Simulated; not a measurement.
Variants of one calculation on TlCoBr₃ (Pm-3m, 5 atoms in the cell)

```
TlCoBr3
1.0
    5.07981     0.00000     0.00000
    0.00000     5.07981     0.00000
    0.00000     0.00000     5.07981
Tl Co Br
1 1 3
Direct
  0.00000   0.00000   0.00000
  0.50000   0.50000   0.50000
  0.00000   0.50000   0.50000
  0.50000   0.50000   0.00000
  0.50000   0.00000   0.50000
```
Moments meant for the start (each program seeds them in its own way; μB, in the order of the atoms Tl Co Br Br Br): 0.0 3.0 0.0 0.0 0.0.

Base run A: the program with PBE, self-consistent single point.

Its settings: basis.ecutwfc = 420 eV; kpoints.mp_grid.grid = 5 5 5; kpoints.mp_grid.shift = 0.5 0.5 0.5; hamiltonian.xc = pbe; hamiltonian.pseudopotentials = {kind: paw} (the program's default PAW files); magnetization.spin_polarized = true; scf.occupations.method = gaussian; scf.occupations.width = 0.272 eV.

The starting cell was generated: these elements placed on a structure prototype, without a prior relaxation; it need not be a known phase or ordering of this composition. With one magnetic atom in the cell only a parallel order is possible (run B's three Co atoms were started parallel). Runs D and F have more k-points than A on the same mesh because they ran with less than cubic symmetry, though the atoms stayed in place. Their electronic state can thus differ from A's, and their changes needn't come from the smearing width alone. The program's pressure includes its estimate of the finite-basis (Pulay) stress.

ΔF is the free energy per atom less that of run A. 

```csv
run,change,ΔF (meV/atom),pressure (GPa),size of the net moment (μB/atom),k-points,valence electrons
A,base,0.00,1.67,0.49,10,51
B,"3 x 1 x 1 supercell, mesh divided and rounded up; kpoints.mp_grid.grid: 5 5 5 → 2 5 5",-0.98,1.62,0.48,6,153
C,kpoints.mp_grid.grid: 5 5 5 → 3 3 3; kpoints.mp_grid.shift: 0.5 0.5 0.5 → default,12.7,-0.47,0.19,4,51
D,scf.occupations.width: 0.272 eV → 0.025 eV,13.8,2.42,0.56,39,51
E,crystal.symmetry.detect: default → false,0.00,1.67,0.49,63,51
F,scf.occupations.width: 0.272 eV → 0.2 eV,8.9,1.59,0.48,19,51
G,scf.mixing.preconditioner: default (the program chose Kerker) → kerker,0.00,1.67,0.49,10,51
H,scf.self_checks: default → high,0.00,1.67,0.49,10,51
```

Run F against A: The free energy rises by 8.9 meV/atom, the pressure moves little (1.67 to 1.59 GPa) and the size of the net moment hardly changes (0.49 to 0.48 μB/atom).

Run C against A: The free energy goes up by 12.7 meV/atom, the pressure goes from 1.67 to -0.47 GPa and the size of the net moment goes from 0.49 to 0.19 μB/atom. So large a drop in the moment suggests that run C ended in another spin state, so these changes needn't be the plain error of a coarser mesh.

Run D against A: The free energy goes up by 13.8 meV/atom, the pressure goes from 1.67 to 2.42 GPa and the size of the net moment goes from 0.49 to 0.56 μB/atom.

Keys are those of the program.
